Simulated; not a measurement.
Consider GaAgS2 in the chalcopyrite structure (space group I-42d, No. 122; a = 5.6513 Å, c = 10.4988 Å). Axes: x, y, z lie along a, b, c of the conventional cell.

Method: PBEsol, scalar-relativistic without spin-orbit coupling.

Modification: the cell is compressed by 1.63 % along x with no lateral relaxation; the atoms relax in the strained cell.

Task: Predict the stress tensor and what it implies for the stiffness.

Result: Stress of the strained cell less that of the base (GPa, compression positive):
```
   1.57    0.00    0.00
   0.00    1.12    0.00
   0.00    0.00    1.08
```

Then −Δσ_ii/ε with ε = -0.0163 gives secant stiffness values (nonlinear terms included at this strain): C11 ≈ 96 GPa, C12 ≈ 69 GPa and C13 ≈ 66 GPa.

Stability against distortions was not tested.
